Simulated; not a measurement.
Base system: MgB₂ (space group P6/mmm, No. 191; a = 3.075 Å, c = 3.525 Å; relaxed with 0.1 eV smearing). Axes: x lies along a and z along c of the hexagonal cell.

Level of theory: plane-wave PAW DFT at the PBE level (unnamed code 420 eV), scalar-relativistic without spin-orbit coupling.

For the base:

The pressure comes out as 0.0 GPa.

Now apply this change: the cell is compressed by 1.50 % along x with no lateral relaxation, atoms relaxed at fixed cell.

Q: Predict the new pressure.

A: The pressure (mean of the normal stresses, compression positive) goes from zero to 2.7 GPa.

Q: Estimate the effect on the energy relative to the base.

A: The energy grows by 2.9 meV/atom.

The cells carry an imposed strain or load. Whether these cells are dynamically stable was not tested. The final runs are not spin-polarised.
